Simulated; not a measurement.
## Unnamed-code run on MoN2 (C2/m, 6 atoms in the cell): self-consistent single point

Level of theory: PBEsol, PAW files made with PBE (plane waves; the unnamed code).

This input was run:

Unnamed-code input:
```yaml
# MoN2
crystal:
  lattice:
    - [5.360413, -1.867510, 0.000000]
    - [5.360413, 1.867510, 0.000000]
    - [-1.584491, 0.000000, 3.870102]
  atoms:
    - { symbol: Mo, position: [0.383150, 0.383150, 0.692160] }
    - { symbol: Mo, position: [0.616850, 0.616850, 0.307840] }
    - { symbol: N, position: [0.166600, 0.166600, 0.443470] }
    - { symbol: N, position: [0.833400, 0.833400, 0.556530] }
    - { symbol: N, position: [0.415000, 0.415000, 0.155090] }
    - { symbol: N, position: [0.585000, 0.585000, 0.844910] }
kpoints:
  mp_grid: { grid: [6, 6, 6] }
hamiltonian:
  xc: pbesol
  pseudopotentials: { paw: { folder: ./paw }, kind: paw }
scf:
  occupations: { method: fermi_dirac, width: 0.1 }
output:
  forces: true
  eigenvalues: true
  stress: true
```

Log, with long lists cut:

```
WARN basis.ecutwfc = 420 eV, the default
WARN dft: RAYON_NUM_THREADS=1 ignored (pool sized by the plan → 1); use --threads N
Pseudopotentials: kind: paw
Pseudopotential: Mo, paw, valence charge 14
Pseudopotential: N, paw, valence charge 5
Crystal: 6 atoms, lattice volume = 77.484 Å³
Basis set: ecut = 420 eV, 1515 PW (Γ), exchange–correlation on 80×80×60 points (8 copies of the dense FFT grid, shifted against one another)
Bands: 30, of which v1, the nominal top of the filled ones, is band 24 counted from 1 (23 counted from 0)
Symmetry: 4 space group operations
Space group: C2/m (ITA 12), of the structure as read, at distance tolerance 4.3e-5 Å
k-points: 68 of 216
PAW frozen core: Mo, regenerated for the run's functional, and the local potential with it
PAW frozen core: N, regenerated for the run's functional, and the local potential with it
Initial density: superposition of atomic densities (chi_scale 0.1, normalization cell, long waves kept (reshape's long-wave potential 0.01 eV rms))
Initial wavefunctions: pseudopotential atomic-orbital guess
Eigensolver: davidson
Functional: x = pbesol(κ = 0.804, μ = 0.12345679012345678), c = pbesol(β = 0.046)
SCF iter   1: F=—  HF=-11316.436179 eV  |F-HF|=—  |Δ(HF+E_count)|=         —  Δρ=1.93e-1  dr2=3.72e1  ethr=3.10e-3  ⟨swp⟩=5.8  Hψ=7789  notcnv=0
all-band conjugate gradients solve this SCF's bands
preconditioner: auto → Resta (q_TF=auto, 2.519 Å⁻¹)
SCF iter   2: F=—  HF=-11310.408530 eV  |F-HF|=—  |Δ(HF+E_count)|=    6.03e0  Δρ=1.20e-1  dr2=1.15e1  ethr=3.10e-3  ⟨swp⟩=3.0  Hψ=5591  notcnv=0
preconditioner: auto → Kerker (q_TF=auto, 2.519 Å⁻¹)
SCF iter   3: F=—  HF=-11309.035094 eV  |F-HF|=—  |Δ(HF+E_count)|=    1.37e0  Δρ=3.93e-2  dr2=1.03e0  ethr=3.10e-3  ⟨swp⟩=2.2  Hψ=4088  notcnv=0
SCF iter   4: F=—  HF=-11309.045094 eV  |F-HF|=—  |Δ(HF+E_count)|=   1.00e-2  Δρ=3.74e-2  dr2=1.50e0  ethr=2.15e-3  ⟨swp⟩=2.1  Hψ=3575  notcnv=0
SCF iter   5: F=—  HF=-11308.931101 eV  |F-HF|=—  |Δ(HF+E_count)|=   1.14e-1  Δρ=2.41e-2  dr2=6.46e-1  ethr=2.15e-3  ⟨swp⟩=1.0  Hψ=2520  notcnv=0
SCF iter   6: F=—  HF=-11308.855798 eV  |F-HF|=—  |Δ(HF+E_count)|=   7.53e-2  Δρ=8.56e-3  dr2=8.62e-2  ethr=1.35e-3  ⟨swp⟩=2.0  Hψ=2399  notcnv=0
SCF iter   7: F=—  HF=-11308.843008 eV  |F-HF|=—  |Δ(HF+E_count)|=   1.28e-2  Δρ=1.26e-3  dr2=2.08e-3  ethr=1.80e-4  ⟨swp⟩=1.5  Hψ=2334  notcnv=0
SCF iter   8: F=—  HF=-11308.843439 eV  |F-HF|=—  |Δ(HF+E_count)|=   4.31e-4  Δρ=1.57e-3  dr2=2.67e-3  ethr=4.34e-6  ⟨swp⟩=2.1  Hψ=3225  notcnv=0
SCF iter   9: F=—  HF=-11308.843081 eV  |F-HF|=—  |Δ(HF+E_count)|=   3.59e-4  Δρ=9.79e-5  dr2=1.06e-5  ethr=4.34e-6  ⟨swp⟩=2.0  Hψ=2465  notcnv=0
SCF iter  10: F=—  HF=-11308.843076 eV  |F-HF|=—  |Δ(HF+E_count)|=   4.64e-6  Δρ=2.66e-5  dr2=7.80e-7  ethr=2.21e-8  ⟨swp⟩=2.0  Hψ=3156  notcnv=0
SCF iter  11: F=—  HF=-11308.843076 eV  |F-HF|=—  |Δ(HF+E_count)|=   2.82e-7  Δρ=9.81e-6  dr2=1.90e-7  ethr=1.62e-9  ⟨swp⟩=2.2  Hψ=2922  notcnv=0
SCF iter  12: F=-11308.843077 eV  HF=-11308.843077 eV  |F-HF|=3.93e-10  |Δ(HF+E_count)|=   4.48e-8  Δρ=4.00e-6  dr2=2.32e-8  ethr=2.08e-10  ⟨swp⟩=4.3  Hψ=6814  notcnv=0
SCF 1 converged in 12 iterations: F = -11308.843077 eV  dr2 = 2.32e-8
SCF converged after 12 iterations
Free energy (F): -11308.843077 eV
Harris-Foulkes:  -11308.843077 eV  (|F-HF|=3.93e-10)
Internal energy: -11308.800729 eV  (E = F + TS)
E sigma→0 (E₀):  -11308.821903 eV
Entropy (-TS):   -0.042348 eV (-7.058 meV/atom)
Fermi energy:    9.830233 eV
--- Per-component energies (eV) ---
  E_band       = -393.809453
  E_kinetic    = 1339.553642
  E_local      = -3501.568688  (includes V_loc(G=0)·N_el)
  E_nonlocal   = 436.129813
  E_hartree    = 1228.891053
  E_xc         = -579.030621
  E_vxc        = -728.884353  (∫ρ·V_xc dr)
  E_paw        = -6796.575011  (= ΣΔE_a)
  E_vpaw       = -396.825802  (= ΣTr[D̂ρ^β])
  E_aug_tail   = 0.003377  (compensation charges beyond the density's cutoff)
  E_ewald      = -3436.735288
  E_core_change = 0.530995  (= ΣΔE_core)
  E_smearing   = -0.042348  (= −TS)
  E_closure    = 0.000000  (closes the sum)
  Σ components = -11308.843077   (vs F -11308.843077, Δ=0.00e0)
--- Forces (eV/Å), atoms counted from 1 ---
  atom   1  Mo    -0.12314265     0.00000000     0.13852773
  atom   2  Mo     0.12314265    -0.00000000    -0.13852773
  atom   3  N      0.14683598    -0.00000000    -0.27445186
  atom   4  N     -0.14683598     0.00000000     0.27445186
  atom   5  N      0.42269895    -0.00000000    -0.27055526
  atom   6  N     -0.42269895     0.00000000     0.27055526
  max |Σ_I F_I| component: 1.11e-16 eV/Å
--- Stress (GPa, compression-positive) ---
       -8.918718      -0.000000      -0.515551
       -0.000000      -8.603533      -0.000000
       -0.515552      -0.000000      -9.680288
  P = ⅓ Tr σ = -9.0675 GPa (-90.675 kbar)
  The stress holds the Pulay correction. Without it, at fixed plane waves, as pw.x and ABINIT print it: P = -9.3421 GPa
--- Band table (eV; the first three rows and the last of 68) ---
  k-point 0: bands = ["-51.9816", "-51.9188", "-26.5399", "-26.1015", "-26.0395", "-25.9993", "-25.9837", "-25.9206", "-5.1326", "-4.0211", "-3.5505", "-3.1823", "4.0050", "4.8281", "5.4067", "5.7766", "6.2582", "6.5474", "7.2273", "7.7821", [...]
  k-point 1: bands = ["-51.9782", "-51.9221", "-26.5205", "-26.1136", "-26.0439", "-26.0151", "-25.9672", "-25.9345", "-4.9870", "-3.9064", "-3.5116", "-3.1793", "4.0177", "4.6125", "4.9319", "5.6692", "6.3850", "6.5859", "7.0429", "7.0633", [...]
  k-point 2: bands = ["-51.9696", "-51.9304", "-26.4763", "-26.1349", "-26.0654", "-26.0304", "-25.9579", "-25.9505", "-4.6806", "-3.6851", "-3.3965", "-3.1684", "3.8485", "4.3152", "4.6951", "5.0992", "5.5040", "6.3855", "6.7487", "7.3083", [...]
  k-point 67: bands = ["-51.9780", "-51.9217", "-26.5546", "-26.1621", "-26.0021", "-25.9898", "-25.9785", "-25.9321", "-4.4971", "-3.5237", "-3.4212", "-3.1971", "4.1022", "4.2196", "4.7785", "4.8623", "4.9211", "5.6472", "6.6670", "6.7488", [...]
```

The run converged in 12 iterations.

The starting cell comes from a database of computed structures (which also holds hypothetical and non-ambient phases and stackings), without a prior relaxation at this level. Its lattice was rescaled by a random factor within 2.5 % of one. Spin polarisation is off. With a pressure of about -9 GPa the cell is away from its equilibrium volume at this level. The unnamed code's pressure includes its estimate of the finite-basis (Pulay) stress.
